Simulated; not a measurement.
Terminations of the (100) surface of fcc Cu, measured from the surface 'clean 1x1'. Atoms come from or go to: Cr: bcc Cr, antiferromagnetic, Cu: fcc Cu, Ga: alpha gallium, Ge: germanium, Ni: fcc Ni, ferromagnetic, Pb: fcc Pb, Pt: fcc Pt, Ru: hcp Ru, Sb: rhombohedral Sb, Si: silicon, Zn: hcp Zn. ΔE is the energy of forming the row's surface from that one (negative: more stable at these reservoirs); the vacuum level's shift is aligned on the shared bottom. No zero-point or thermal terms. These are constructed structures in small cells; real faces may alloy, dewet or reconstruct in larger ones, and not all known structures of the face are among them. Slabs of about 9 Å with all that they carry, Fermi-Dirac smearing of 0.1 eV. Bottom of the slabs: a bare face, its two planes held. Relaxed from the named starts with such symmetry as they have, on meshes of like density; energies extrapolated to zero smearing; no spin-orbit coupling, no U. Spin-polarised runs, if any, are marked in brackets, and their order is one that fits the cell; the others ran without spin. The Cr layer was started ferromagnetic and lost its moments, so its row is for a non-magnetic layer; antiferromagnetic order within the layer doesn't fit the 1x1 cell, wasn't tried and may lie lower. A dash marks a value that is undefined for that row (no clear gap, or no work function of a gapped slab) or was not read reliably on its mesh.

Level of theory: PBE (plane waves to 420 eV, PAW).

| surface | atoms added per 1x1 | ΔE per 1x1 (eV) | shift of the vacuum level (eV) | work function (eV) |
|---|---|---|---|---|
| a layer of Ru in place of the third plane | -1 Cu, +1 Ru | 0.71 | -0.13 | 4.32 |
| a layer of Ge in place of the second plane | -1 Cu, +1 Ge | 0.55 | 0.39 | 4.90 |
| a pseudomorphic layer of Pt in the host's stacking | +1 Pt | ? | 1.08 | 5.62 |
| c(2x2) surface alloy, Pb on one Cu site of the top plane | -0.5 Cu, +0.5 Pb | ? | -0.79 | 3.75 |
| c(2x2) surface alloy, Sb on one Cu site of the top plane | -0.5 Cu, +0.5 Sb | -0.33 | -0.26 | 4.25 |
| c(2x2) surface alloy, Si on one Cu site of the top plane | -0.5 Cu, +0.5 Si | -0.15 | 0.16 | 4.69 |
| a layer of Cr in place of the second plane [spin start, all site moments fell to zero] | +1 Cr, -1 Cu | ? | -0.30 | 4.31 |
| c(2x2) layer of Ga, one a cell, on the site that continues the host's stacking | +0.5 Ga | -0.16 | -0.35 | 4.16 |
| one added row of Cu in 3 | +0.333 Cu | ? | -0.13 | 4.41 |
| a layer of Zn in place of the second plane | -1 Cu, +1 Zn | -0.13 | 0.03 | 4.56 |
| a pseudomorphic layer of Ni in the host's stacking [spin, 0.5 μB a cell] | +1 Ni | 0.42 | 0.36 | 4.90 |
| a layer of Pt in place of the second plane | -1 Cu, +1 Pt | -0.01 | 0.24 | 4.77 |

Task: Fill in the missing entries.

Result: 
- a pseudomorphic layer of Pt in the host's stacking, ΔE per 1x1 (eV): 0.00
- c(2x2) surface alloy, Pb on one Cu site of the top plane, ΔE per 1x1 (eV): -0.27
- a layer of Cr in place of the second plane [spin start, all site moments fell to zero], ΔE per 1x1 (eV): 0.86
- one added row of Cu in 3, ΔE per 1x1 (eV): 0.08
